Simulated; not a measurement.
**Report: zincblende BP (F-43m), uniaxial stress along [110]**

Cell and atoms are relaxed with r2SCAN to each stress (compression positive); bands and masses by r2SCAN with spin-orbit coupling, rigid bands (plane waves, PAW). Strains are changes of length against the unloaded cell.

```xyz
2
Lattice="0.0000 2.2683 2.2683 2.2683 0.0000 2.2683 2.2683 2.2683 0.0000" Properties=species:S:1:pos:R:3 pbc="T T T"
B      0.0000     0.0000     0.0000
P      1.1341     1.1341     1.1341
```

| stress (GPa) | strain [110] (%) | strain [1−10] (%) | strain [00−1] (%) | gap (eV) | mean mₑ* |
|---|---|---|---|---|---|
| -2.00 | 0.51 | -0.01 | -0.10 | 1.350 | 0.32 |
| 0 | 0 | 0 | 0 | 1.398 | 0.32 |
| 1.00 | -0.25 | 0.00 | 0.05 | 1.377 | 0.32 |
| 2.00 | -0.49 | 0.00 | 0.10 | 1.352 | 0.32 |

[110] is the direction of the load. Masses are conductivity masses at 300 K in electron masses, harmonic means over x, y and z.

Q: From the two loads next to zero, find the Young modulus and the ratio of transverse to axial strain, taking [1−10].

A: Between -2.00 and 1.00 GPa the strain along [110] changes by -0.76 % and that along [1−10] by 0.01 %. The modulus is 3.00/0.0076 = 390 GPa and the ratio of the strains 0.01 (r2SCAN, atoms relaxed).

Q: How fast does the gap move on either side of zero load?

A: Under tension, (1.350 − 1.398) eV over -2.00 GPa = 24 meV/GPa, or about -9.4 eV per unit strain; under compression, (1.352 − 1.398) eV over 2.00 GPa = -23 meV/GPa, or about 9.4 eV per unit strain. The two slopes part by 47 meV/GPa; gaps are resolved to about 0.01 eV, which allows 10 meV/GPa, so they differ, even in sign: the gap has a turning point near zero load.

Masses are those of dilute carriers in rigid bands with one relaxation time, without polarons. Third decimals of gaps are kept for the arithmetic. Every relaxation keeps the zincblende phase (space group Imm2 under this load), so a transition, a distortion that breaks the symmetry or fracture can't show.
